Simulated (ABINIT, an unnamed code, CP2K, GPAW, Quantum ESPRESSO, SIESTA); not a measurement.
**CsPbCl₃ (Pm-3m, 5 atoms in the cell) computed with different codes at matched settings**

Self-consistent single point.

```xyz
5
Lattice="5.5844 0.0000 0.0000 0.0000 5.5844 0.0000 0.0000 0.0000 5.5844" Properties=species:S:1:pos:R:3 pbc="T T T"
Cs     0.0000     0.0000     0.0000
Pb     2.7922     2.7922     2.7922
Cl     0.0000     2.7922     2.7922
Cl     2.7922     0.0000     2.7922
Cl     2.7922     2.7922     0.0000
```

Shared settings, as the unnamed code writes them: kpoints.mp_grid.grid = 3 3 3; scf.occupations.method = fixed. Potentials and cutoffs stand in the table.

```tsv
code	model	pressure (GPa)	cutoff
ABINIT	LDA (PW92), norm-conserving pseudopotentials (PseudoDojo nc-sr-04 LDA standard)	-1.25	56 Ry
GPAW	LDA (Perdew-Wang 92), GPAW PAW datasets LDA (gpaw-data 1.0.1)	-1.38	600 eV
Quantum ESPRESSO	LDA (PW92), PseudoDojo standard norm-conserving (LDA) pseudopotentials	-1.24	60 Ry
CP2K	LDA (Pade form), GPW, DZVP-MOLOPT-SR-GTH basis, GTH-PADE potentials (GTH_POTENTIALS)	-1.63	grid 500 Ry
SIESTA	LDA PW92, numerical atomic orbitals DZP, PseudoDojo LDA standard norm-conserving potentials (rewritten from UPF to PSML)	-2.07	grid 350 Ry
unnamed code	LDA (PW92), PAW files made with PBE	-1.26	default
```

On the unnamed code's run: spin-orbit coupling is off.

The spread over the programs that give each value: pressure within 0.83 GPa.

CP2K and SIESTA use small atom-centred bases, whose incompleteness enters pressures, forces and empty levels differently from a plane-wave cutoff. The unnamed code's pressure is given at a fixed set of plane waves, as the other plane-wave codes print theirs.

The shared mesh is coarse (it stands for a supercell whose shortest vector is 17 Å), so the values are not converged in it.

This mesh misses zone-boundary points where a band edge of such crystals can lie, so no gaps are given.

The starting cell comes from a database of computed structures (which also holds hypothetical and non-ambient phases and stackings), without a prior relaxation at this level. Its lattice was rescaled by a random factor within 2.5 % of one.

Left out of this page: Elk and FLEUR (not drawn, or without a comparable value).

Keys are those of the unnamed code.
